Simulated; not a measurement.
# KI: energy against strain

KI (rock salt, Fm-3m, 46.315 Å³/atom at rest) under an equal strain ε in the (111) plane with the normal axis free, as in a coherent film. PBE in a plane-wave DFT program (PAW, default set), 420 eV, 8×8×8 Γ-centred mesh, Fermi-Dirac smearing 0.05 eV; ions are relaxed within the symmetry of each cell.

Here s stands for strain and y for E less E0.

```
strain (%)  E less E0 (meV/atom)
----------  --------------------
-2.50                          ?
-1.25                       0.71
-0.83                       0.31
-0.42                       0.08
0.00                        0.00
0.42                        0.08
0.83                        0.30
1.25                        0.68
```

Taking a parabola for y over the 7 complete rows: Least squares gives y = 0.000 - 0.0094·s + 0.4442·s². Residuals (row less fit): 0.004, -0.004, -0.002, 0.000, 0.006, 0.002, -0.002; standard error 0.004 (degrees of freedom: 4). Twice the quadratic coefficient over the volume, 2 × 0.4442 meV × 10⁴ × 0.1602 / 46.315 Å³, is twice the biaxial elastic modulus of this plane = 31 ± 0.2 GPa.

Q: Estimate the missing y (s = -2.50); what did the run itself give?

A: y = 0.000 - 0.0094 × (-2.50) + 0.4442 × (-2.50)² = 2.800 meV/atom. The calculation gives 2.89 meV/atom, 0.090 meV/atom above the prediction (3.1 % of the range of y in the table). The row lies outside the fitted rows, so this is an extrapolation. The fitted rows scatter only by rounding.

One order more, fitted to all 13 runs of the series, follows each within 0.01, so the miss is the next term of a smooth law. Rows are the converged runs of the series near zero and its far end; series whose fitted rows scatter by over a few per cent of the range, as at a crossing or softening among them, aren't shown in this form. Most that stay on the fit to the last digits aren't either.
